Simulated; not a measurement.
B vacancy + O on the N site + O on the N site (V_B+O_N+O_N) in zinc-blende BN (start: the B site; N 1.57 Å away; N 1.57 Å away; 64-site cell, 2×2×2 shifted sampling). Calculation: PBE, PAW (plane waves to 420 eV). Total energies of the localised charge states, counted from that of charge +1, and their image corrections (point charge with alignment); the host's valence-band maximum lies at 11.049 eV on the cells' energy zero and its gap is 4.46 eV.

```json
[
 {"charge": "+1", "moment (μB)": "0 in all, 0.35 on one atom", "E − E(first) (eV)": "0.000", "correction (eV)": "-0.044"},
 {"charge": "0", "moment (μB)": "1.0", "E − E(first) (eV)": "11.173", "correction (eV)": "0.000"},
 {"charge": "−1", "moment (μB)": "0.0", "E − E(first) (eV)": "23.212", "correction (eV)": "0.646"}
]
```

**Question.** Derive the transition levels above the valence-band maximum and say which of them are thermodynamic.

**Answer.** A level is the Fermi energy at which two charges have equal formation energy: ε(q/q′) = [E(q′) + corr(q′) − E(q) − corr(q)] / (q − q′) − E_VBM.
ε(+1/0) = [(11.173 + 0.000) − (0.000 + -0.044)] / 1 − 11.049 = 0.17 eV
ε(0/−1) = [(23.212 + 0.646) − (11.173 + 0.000)] / 1 − 11.049 = 1.64 eV
Thermodynamic levels at least 0.1 eV inside the gap: (+1/0) at 0.17 eV; (0/−1) at 1.64 eV. They hold to tenths of an eV at best in this cell, so (+1/0) is too near the valence-band maximum to say surely that it lies in the gap. Charges with a result: +1, 0, −1. Others weren't obtained, and one of them could lie lower, also by skipping a charge. The geometries come from one start. Flagged in the runs: a doubtful potential alignment, a strain field that reaches the edge of the cell.
